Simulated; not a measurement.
Consider a (001) superlattice of 6 double layers of BeS and 6 of ZnO (both in the zinc blende type), in-plane lattice that of BeS; the last plane of ZnO is replaced by that of BeS, so both interfaces are alike; the cell holds Be6S7Zn6O5 (ZnO held in this type, which need not be the stable form). Offsets are the edge of ZnO less that of BeS.

Levels used, each named beside its values: PBE (plane waves to 420 eV, PAW); HSE06 (plane waves to 420 eV, PAW). Geometries and values that name no level are of the first. Spin–orbit coupling is left out; PBE gaps are too small against experiment. Its k-point mesh 7×7×1, Fermi–Dirac width 0.01 eV. HSE06 ran on meshes of its own (6×6×4, 6×6×5); its edges and gaps are taken over the mesh and over extra points off it, mostly where PBE has its edges.

### Question
Predict its period, gap and band alignment.

### Answer
```
Property                                                                                Value
----------------------------------------------------------------------  ---------------------
period                                                                                28.22 Å
in-plane lattice vector                                                               3.448 Å
strain of bulk ZnO held on this lattice, in plane and along the normal  +5.58 %, then -8.88 %
PBE gap of the superlattice over the mesh and listed points off it                    0.56 eV
valence offset, ZnO less BeS (PBE)                                                   -0.39 eV
valence offset, ZnO less BeS (HSE06 edges on the PBE line-up)                        -0.97 eV
```
